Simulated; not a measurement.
# Migration barriers: interstitial Li in spinel MgAl2O4, charge state +1

Defect migration in spinel MgAl2O4: interstitial Li, charge state +1. The numbers are results of PBE, PAW (plane waves to 420 eV), not measurements.

56-site cell at the relaxed PBE lattice, the Γ point alone, smearing 0.01 eV, spin-restricted, no finite-size correction. Static, classical nuclei. The charge state is imposed; whether it is stable for some Fermi level was not computed. Sites that were not tried may lie lower.

Barriers: single points on a 2×2×2 k-point mesh shifted by half a step at the bands' geometries.

```
Route                                       Start site over the lowest site run (eV)  Hop (Å)  Forward barrier (eV)  Backward barrier (eV)                                         Neighbours at the start                                       Neighbours at the saddle                        Saddle order  Forward, on the band's own sampling (eV)
------------------------------------------  ----------------------------------------  -------  --------------------  ---------------------  --------------------------------------------------------------  -------------------------------------------------------------  ----------------------------------  ----------------------------------------
a concerted move, in which Li travels most                                      0.00     2.86                  0.53                   0.53  2 Mg at 2.06; 2 O at 2.07, O at 2.08, 2 O at 2.10, O at 2.11 Å  2 Al at 2.17; Mg at 2.12; 2 O at 1.74, O at 1.77, O at 1.99 Å  not checked, on a symmetry element                                      0.51
```

Paths come from nudged elastic bands with a climbing image.  A band can be held on a symmetry element, so unchecked saddle points there may be too high. A further band (a direct jump of one Li atom, 1.62 Å) gave 0.51 eV forward on its own sampling, 0.51 eV above the lowest site run, but one of its ends is hardly a minimum (the way back has under 0.02 eV), so it is not taken as a result.
